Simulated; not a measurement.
The reference is PbS in the rock salt structure (space group Fm-3m, No. 225; a = 5.9747 Å).

Method: r2SCAN, PAW, cutoff 500 eV, scalar-relativistic without spin-orbit coupling.

For the base:

| Quantity | Value |
|---|---|
| Valley order | L along ⟨111⟩ 0.69 eV; a point along ⟨110⟩, about 0.6 Å⁻¹ from Γ 1.58 eV |
| Lattice parameter a | 5.975 Å |

It is then changed as follows: a hydrostatic pressure of 0.9 GPa.

### Question
Estimate the effect on the valley order.

### Answer
The valley order (the lowest conduction-band minima on the path, energy above the VBM, named in the base's zone) changes from L along ⟨111⟩ 0.69 eV; a point along ⟨110⟩, about 0.6 Å⁻¹ from Γ 1.58 eV to L along ⟨111⟩ 0.64 eV; a point along ⟨110⟩, about 0.7 Å⁻¹ from Γ 1.54 eV. The order stays the same. The second valley's position is read from discrete path points and rounded, so its apparent shift from 0.6 to 0.7 Å⁻¹ is not an effect of the pressure.

### Question
Predict the new lattice parameter a.

### Answer
The lattice parameter a decreases by 0.030 Å, from 5.975 Å to 5.945 Å.

Spin-orbit coupling, missing from the scalar runs, can matter with Pb. The levels and masses belong to the bands next to the band gap. Load acts through the strain it causes; cell and atoms are relaxed under it. Stability against distortions was not tested.
